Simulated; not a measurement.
A periodic cell of Al (fcc) whose third vector is tilted, so that it holds one planar fault; atoms relaxed along the normal.

```yaml
crystal:
  lattice:
    - [2.85774, 0.00000, 0.00000]
    - [0.00000, 2.85774, 0.00000]
    - [0.71444, 0.71444, 16.16584]
  atoms:
    - { symbol: Al, position: [0.76844, 0.76844, 0.92626] }
    - { symbol: Al, position: [0.48156, 0.48156, 0.07374] }
    - { symbol: Al, position: [0.95140, 0.95140, 0.19440] }
    - { symbol: Al, position: [0.42081, 0.42081, 0.31676] }
    - { symbol: Al, position: [0.89028, 0.89028, 0.43887] }
    - { symbol: Al, position: [0.35972, 0.35972, 0.56113] }
    - { symbol: Al, position: [0.82919, 0.82919, 0.68324] }
    - { symbol: Al, position: [0.29860, 0.29860, 0.80560] }
```

k-points: Γ-centred 14×14×3 mesh; occupations: Fermi-Dirac, 0.10 eV; spin polarisation not allowed. Spin-orbit coupling is left out.

Q: By how much is the crystal slipped, and what fault energy does PBE run with an electronic-structure code give against the unslipped cell?

A: On the {100} plane the upper crystal moved by 3/12 of <100>, a shift of (0.71, 0.71) Å; the fault energy is 514 mJ/m² at the held height of the stack.
